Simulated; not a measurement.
Take Si in the diamond structure (space group Fd-3m, No. 227; a = 5.4443 Å) as the base.

Structures relaxed with r2SCAN/PAW, spin-orbit coupling left out.

Base:

Simulated powder pattern, Cu Kα1, λ = 1.54056 Å (kinematic, ideal powder, no thermal factors, no anomalous dispersion; the 10 strongest lines at most, above 2 %, up to 2θ = 90°):

```json
[
 {"2θ (°)": "28.37", "I/Imax (%)": "100", "hkl": "(111)"},
 {"2θ (°)": "47.18", "I/Imax (%)": "67", "hkl": "(220)"},
 {"2θ (°)": "55.97", "I/Imax (%)": "40", "hkl": "(311)"},
 {"2θ (°)": "68.93", "I/Imax (%)": "11", "hkl": "(400)"},
 {"2θ (°)": "76.15", "I/Imax (%)": "16", "hkl": "(331)"},
 {"2θ (°)": "87.76", "I/Imax (%)": "23", "hkl": "(422)"}
]
```

It is then changed as follows: an isotropic linear strain of +3.00 %; the atoms relax in the strained cell.

Task: Predict the new powder pattern.

Result: 
Simulated powder pattern, Cu Kα1, λ = 1.54056 Å (kinematic, ideal powder, no thermal factors, no anomalous dispersion; the 10 strongest lines at most, above 2 %, up to 2θ = 90°):

```json
[
 {"2θ (°)": "27.53", "d (Å)": "3.238", "I/Imax (%)": "100", "hkl": "(111)"},
 {"2θ (°)": "45.72", "d (Å)": "1.983", "I/Imax (%)": "68", "hkl": "(220)"},
 {"2θ (°)": "54.20", "d (Å)": "1.691", "I/Imax (%)": "40", "hkl": "(311)"},
 {"2θ (°)": "66.66", "d (Å)": "1.402", "I/Imax (%)": "11", "hkl": "(400)"},
 {"2θ (°)": "73.56", "d (Å)": "1.286", "I/Imax (%)": "16", "hkl": "(331)"},
 {"2θ (°)": "84.59", "d (Å)": "1.145", "I/Imax (%)": "23", "hkl": "(422)"}
]
```

The indices refer to the base's conventional cell; one index is shown for lines that coincide.

Stability against distortions was not tested.
